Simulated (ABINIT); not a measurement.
# Input and output of a self-consistent single point for OsRu (P-6m2, 2 atoms in the cell) (ABINIT)

Method: LDA (PW92), norm-conserving pseudopotentials (PseudoDojo nc-sr-04 LDA standard) (plane waves; ABINIT 10.0.3).

Input as run:

```
# OsRu, PseudoDojo nc-sr-04 LDA standard
pp_dirpath "./"
pseudos "Ru.upf, Os.upf"
acell 2.6912859741 2.6912859741 4.2439860000 Angstrom
rprim
         1.0000000000    0.0000000022    0.0000000000
        -0.5000000019    0.8660254027    0.0000000000
         0.0000000000    0.0000000000    1.0000000000
natom 2
ntypat 2
znucl 44 76
typat 1 2
xcart
        -0.0000000035    1.5538146816    0.0000000000
         1.3456429853    0.7769073438    2.1219930000
      Angstrom
ecut 88 Ry
occopt 3
tsmear 0.1 eV
nband 22
kptopt 1
ngkpt 9 9 5
nshiftk 1
shiftk 0 0 0
nstep 100
tolvrs 1.0e-12
prtwf 0
prtden 0
enunit 1
```

Output (repeated stretches shortened):

```
 Symmetries : space group P-6 m 2 (#187); Bravais hP (primitive hexag.)

 -outvars: echo values of preprocessed input variables --------
            acell      5.0857934363E+00  5.0857934363E+00  8.0199712518E+00 Bohr
             ecut      4.40000000E+01 Hartree
           enunit           1
              ixc       -1012
         kptrlatt        9    0    0      0    9    0      0    0    5
          kptrlen      4.00998563E+01
            natom           2
            nband          22
            ngfft          32      32      48
             nkpt          36
            nstep         100
             nsym          12
           ntypat           2
           occopt           3
            rprim      1.0000000000E+00  2.2000000000E-09  0.0000000000E+00
                      -5.0000000190E-01  8.6602540270E-01  0.0000000000E+00
                       0.0000000000E+00  0.0000000000E+00  1.0000000000E+00
          spgroup         187
           tolvrs      1.00000000E-12
           tsmear      3.67493254E-03 Hartree
            typat      1  2
             xred      3.3333333329E-01  6.6666666665E-01  0.0000000000E+00
                       6.6666666662E-01  3.3333333332E-01  5.0000000000E-01
            znucl       44.00000   76.00000

== DATASET  1 ==================================================================

 Real(R)+Recip(G) space primitive vectors, cartesian coordinates (Bohr,Bohr^-1):
 R(1)=  5.0857934  0.0000000  0.0000000  G(1)=  0.1966262  0.1135222  0.0000000
 R(2)= -2.5428967  4.4044263  0.0000000  G(2)= -0.0000000  0.2270443  0.0000000
 R(3)=  0.0000000  0.0000000  8.0199713  G(3)=  0.0000000  0.0000000  0.1246887
 Unit cell volume ucvol=  1.7964738E+02 bohr^3
 Angles (23,13,12)=  9.00000000E+01  9.00000000E+01  1.20000000E+02 degrees

 getcut: wavevector=  0.0000  0.0000  0.0000  ngfft=  32  32  48
         ecut(hartree)=     44.000   => boxcut(ratio)=   2.00437

12 -1012 2 -1 1548                            pspcod,pspxc,lmax,lloc,mmax
     nproj     2     2     2     0

12 -1012 3 -1 1312                            pspcod,pspxc,lmax,lloc,mmax
     nproj     2     2     2     2

   1.48734624E+03                                ecore*ucvol(ha*bohr**3)

_setup2: Arith. and geom. avg. npw (full set) are    2504.131    2504.118

--- !BeginCycle
solver: {iscf: 7, nstep: 100, nline: 4, wfoptalg: 0, }
tolerances: {tolvrs: 1.00E-12, }
...

     iter   Etot(hartree)      deltaE(h)  residm     vres2
 ETOT  1  -202.09180039754    -2.021E+02 2.701E-01 1.899E+03
 ETOT  2  -200.01336082977     2.078E+00 9.354E-02 2.266E+04
 ETOT  3  -202.40874454553    -2.395E+00 1.600E-02 1.112E+01
 ETOT  4  -202.41168125433    -2.937E-03 6.879E-03 1.359E+00
 ETOT  5  -202.41182070858    -1.395E-04 1.841E-03 2.726E-01
 ETOT  6  -202.41184828976    -2.758E-05 3.035E-03 2.465E-03
 ETOT  7  -202.41184853452    -2.448E-07 4.858E-04 4.134E-05
 ETOT  8  -202.41184853845    -3.926E-09 7.237E-04 6.050E-06
 ETOT  9  -202.41184853907    -6.158E-10 1.159E-04 1.307E-09
 ETOT 10  -202.41184853906     7.105E-13 1.209E-04 1.063E-09
 ETOT 11  -202.41184853906     1.108E-12 2.796E-05 2.829E-12
 ETOT 12  -202.41184853906     5.969E-13 4.486E-05 1.179E-14

 At SCF step   12       vres2   =  1.18E-14 < tolvrs=  1.00E-12 =>converged.

 Cartesian components of stress tensor (hartree/bohr^3)
  sigma(1 1)= -6.12384350E-05  sigma(3 2)=  0.00000000E+00
  sigma(2 2)= -6.12384367E-05  sigma(3 1)=  0.00000000E+00
  sigma(3 3)= -1.26607904E-04  sigma(2 1)= -2.79317832E-13

 ----iterations are completed or convergence reached----

 reduced coordinates (array xred) for    2 atoms
       0.333333333291      0.666666666649      0.000000000000
       0.666666666624      0.333333333316      0.500000000000
 cartesian forces (eV/Angstrom) at end:
    1     -0.00000000000000    -0.00000000000000    -0.00000000000000
    2     -0.00000000000000    -0.00000000000000    -0.00000000000000
 frms,max,avg= 0.0000000E+00 0.0000000E+00   0.000E+00  0.000E+00  0.000E+00 e/A
 length scales=  5.085793436325  5.085793436325  8.019971251801 bohr
              =  2.691285974100  2.691285974100  4.243986000000 angstroms
 Fermi (or HOMO) energy (eV) =  18.75590   Average Vxc (eV)= -15.38880
 Eigenvalues (   eV  ) for nkpt=  36  k points:
 kpt#   1, nband= 22, wtk=  0.00247, kpt=  0.0000  0.0000  0.0000 (reduced coord)
 -67.98717  -54.33803  -27.48807  -26.88084  -26.88084  -24.32968  -23.94458  -23.94458
   8.63570   11.55666   15.66988   15.66988   15.95041   16.50412   16.50412   17.08911
  17.08911   19.40720   20.23238   20.23238   28.83322   32.75216
 prteigrs : prtvol=0 or 1, do not print more k-points.

--- !EnergyTerms
comment             : Components of total free energy in Hartree
kinetic             :  6.06158556438390E+01
hartree             :  2.47451091813855E+01
xc                  : -3.76116501849666E+01
Ewald energy        : -1.65064579502778E+02
psp_core            :  8.27925392514151E+00
local_psp           : -1.06386933791989E+02
non_local_psp       :  1.30125205993037E+01
internal            : -2.02410424130064E+02
'-kT*entropy'       : -1.42440899922940E-03
total_energy        : -2.02411848539063E+02
total_energy_eV     : -5.50790650840863E+03
band_energy         : -1.16187520224196E+01
...

-Cartesian components of stress tensor (GPa)         [Pressure=  2.4428E+00 GPa]
- sigma(1 1)= -1.80169666E+00  sigma(3 2)=  0.00000000E+00
- sigma(2 2)= -1.80169671E+00  sigma(3 1)=  0.00000000E+00
- sigma(3 3)= -3.72493252E+00  sigma(2 1)= -8.21781296E-09

 Calculation completed.
```

The run converged in 12 iterations.

The starting cell comes from a database of computed structures (which also holds hypothetical and non-ambient phases and stackings), without a prior relaxation at this level. Its lattice was rescaled by a random factor within 2.5 % of one. Spin polarisation is off.

Cost on one core of a shared machine: roughly 2 min.
